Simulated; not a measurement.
System: LaTiO₂F (model structure, started from the SrVO2H type, P4/mmm, No. 123, 5 atoms in the cell). Method: r²SCAN (PAW).

Run with plane-wave cutoff 560 eV, 14×14×14 k mesh, Fermi–Dirac smearing 0.05 eV, spin-polarised with parallel moments, scalar-relativistic PAW data made under PBE.

Cell (relaxed at this level):

```yaml
crystal:
  lattice:
    - [4.02415, 0.00000, 0.00000]
    - [0.00000, 4.02415, 0.00000]
    - [0.00000, 0.00000, 3.99798]
  atoms:
    - { symbol: La, position: [0.50000, 0.50000, 0.50000] }
    - { symbol: Ti, position: [0.00000, 0.00000, 0.00000], spin: 1.0 }
    - { symbol: O, position: [0.50000, 0.00000, 0.00000] }
    - { symbol: O, position: [0.00000, 0.50000, 0.00000] }
    - { symbol: F, position: [0.00000, 0.00000, 0.50000] }
```

Task: What does this level give for the bulk modulus B0?

Result: 
* **bulk modulus B0**: 152 GPa

Note: the magnetic order was assumed, not searched for or taken from measurement; the bulk modulus is −V dP/dV from two relaxed cells at ±2 % in volume; the relaxation could raise the start's symmetry but not lower it, so the cell can be a saddle point; functionals without U or exact exchange can leave correlated insulators metallic, so the missing gap need not be real.

Spins in the cell block are starting values.

Spin–orbit coupling is not included; it can open a gap where bands touch, and shift volumes and moduli.

Static lattice: no zero-point or thermal effects.

A model structure was made by putting elements into a prototype or built by hand; it is no filed structure, need not be a known phase, and can be a saddle point held by its symmetry.
